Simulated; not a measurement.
Structure of amorphous Si16O36 on diamond (111) (periodic cell): The first 120 atoms are the crystal; the cell repeats, so the film has two interfaces. The lateral cell is the crystal's; the film's thickness and make-up were set by hand, and it can trade atoms with the crystal's faces.

The film was packed at random, melted and quenched on the CHGNet potential while the crystal's atoms were held, annealed with the faces free, and all was then relaxed with PBE; that geometry is kept here. O atoms were pushed apart under 1.9 Å during the dynamics, to hinder bonds among them. The hot cell started wider than the set density and was brought back towards it in steps. It is the lowest in DFT energy of 5 quenches. It is a model cell: composition and starting density were chosen by hand. No dispersion term was used.

Level of theory: r2SCAN, scalar-relativistic without spin-orbit coupling (plane waves to 500 eV, PAW). Sampling: the zone centre alone; Fermi-Dirac width 0.01 eV; collinear spin, started from moments on atoms (at the end a net moment of 6.0 μB, with unpaired spins of both signs, a broken-symmetry state; no other order was tried). As the geometry was not relaxed again at this level, some force components exceed 0.4 eV/Å. The crystal spans z = 0.2 to 9.1 Å (c = 22.5 Å).

The quench (nominally 1000 K/ps over its main leg) was far faster than any real one, so the model tends to hold more defects than a real film. One small periodic cell is one sample of the glass; other quenches scatter about these values.

log10 of the states by slice (weights in the atoms' Voronoi cells, binned by the atoms' height, so slices without atoms are blank; states per eV and 1 Å slice, plus 0.01; Gaussian width 0.15 eV), x = z in Å, y = E - EF in eV:

```
|8080808080766456044570|
|8080909080766445034560|
|7080909080755445045560|
|7070808070655334045660|
|4050505050433223023440|
|2010203050646555043320|
|1010203050546555033320|
|0000000010212112000000|
|0000000000000000000000|
|0000000000000000000000|
|0000000000000000000000|
|5030203050100000000110|
|8060506080411000001330|
|8070507090521000001440|
|8060406080412000001330|
|6040304060201000000110|
|1000000010000000000000|
|0000000000000000000000|
|4030202020000000000110|
|6050404040100000000230|
|6050303040100000000230|
|7060404050200000000250|
|8060506070400000001360|
|9080707080621000002470|
|9080707080621000002370|
|8070607080722000002470|
|8060507080621000012470|
|8060706070742010024580|
|8070707080865132035780|
|8070706080987354057780|
|9080707080976257078890|
|9090808080867478088990|
|8090808080888588087980|
|8090908080878789087880|
|8080909080969789088990|
|8080909090969789088980|
|9090909090969688099980|
|9090909080958688099980|
|9090909080958688088980|
|9090909090858788088880|
|9090909090869898078880|
```
Scale: ten equal steps from -2.000 (start of '0') to 0.9818 (end of '9'), in the order '0123456789'; x runs from 0.511 to 22.0, y from -5.00 (bottom) to 5.00 (top).

The cell's highest filled and lowest empty level lie 0.4 eV apart, far less than diamond's band gap, so interface or film states lie in that gap; no band offsets are read from this model.
